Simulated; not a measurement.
Starting structure for a constructed model of the (111)B surface of zinc-blende BP, P-terminated, 2x2 P adatom at H3 (bottom of the slab: 3 H on 4 bottom sites).

```
CELL_PARAMETERS angstrom
      6.43241     0.00000     0.00000
     -3.21621     5.57063     0.00000
      0.00000     0.00000    30.00000
ATOMIC_POSITIONS crystal
  B  0.33333 0.16667 0.31328
  B  0.83333 0.16667 0.31328
  B  0.33333 0.66667 0.31328
  B  0.83333 0.66667 0.31328
  P  0.16667 0.33333 0.33516
  P  0.66667 0.33333 0.33516
  P  0.16667 0.83333 0.33516
  P  0.66667 0.83333 0.33516
  B  0.16667 0.33333 0.40081
  B  0.66667 0.33333 0.40081
  B  0.16667 0.83333 0.40081
  B  0.66667 0.83333 0.40081
  P  0.00000 0.00000 0.42269
  P  0.50000 0.00000 0.42269
  P  0.00000 0.50000 0.42269
  P  0.50000 0.50000 0.42269
  B  0.00000 0.00000 0.48834
  B  0.50000 0.00000 0.48834
  B  0.00000 0.50000 0.48834
  B  0.50000 0.50000 0.48834
  P  0.33333 0.16667 0.51023
  P  0.83333 0.16667 0.51023
  P  0.33333 0.66667 0.51023
  P  0.83333 0.66667 0.51023
  B  0.33333 0.16667 0.57588
  B  0.83333 0.16667 0.57588
  B  0.33333 0.66667 0.57588
  B  0.83333 0.66667 0.57588
  P  0.16667 0.33333 0.59776
  P  0.66667 0.33333 0.59776
  P  0.16667 0.83333 0.59776
  P  0.66667 0.83333 0.59776
  B  0.16667 0.33333 0.66341
  B  0.66667 0.33333 0.66341
  B  0.16667 0.83333 0.66341
  B  0.66667 0.83333 0.66341
  P  0.00000 0.00000 0.68530
  P  0.50000 0.00000 0.68530
  P  0.00000 0.50000 0.68530
  P  0.50000 0.50000 0.68530
  H  0.33333 0.16667 0.27294
  H  0.83333 0.16667 0.27294
  H  0.33333 0.66667 0.27294
  P  0.83333 0.16667 0.72706
```

The numbers are results of PBE (plane waves to 420 eV, PAW), not measurements.

Set-up: 44 atoms, 13.6 Å thick at the start with caps and adatoms (thin: gaps and levels are the slab's own); mesh 4x4x1; 0.025 eV smearing; dipole correction on; 8 atoms held, the rest relaxed; start symmetry kept, larger cells not searched; no spin, no spin-orbit, no U. Held atoms (counted from 1): 9, 10, 11, 12, 13, 14, 15, 16.

### Question
Which atoms move most when this structure relaxes, how far, and what energy is gained?

### Answer
the energy falls by 2.53 eV. It is one candidate, not shown to be the stable structure of the face. Moves over a fifth of the largest (Å, atoms counted from 1):

| atom | Δx | Δy | Δz |
|---|---|---|---|
| B35 | 0.00 | 0.00 | 0.41 |
| B4 | 0.00 | 0.00 | 0.40 |
| P44 | 0.00 | 0.00 | 0.38 |
| P37 | -0.13 | 0.07 | 0.01 |
| P38 | 0.13 | 0.07 | 0.01 |
| P39 | 0.00 | -0.15 | 0.01 |
| P31 | 0.00 | 0.00 | 0.12 |
| B33 | 0.05 | 0.03 | -0.08 |
| B34 | -0.05 | 0.03 | -0.08 |
| B36 | 0.00 | -0.06 | -0.08 |
| P40 | 0.00 | 0.00 | 0.10 |

Path of the relaxation:

```tsv
step	E − E_final (eV)
1	2.529
2	1.013
3	0.100
4	0.024
5	0.012
6	0.001
7	0.000
```
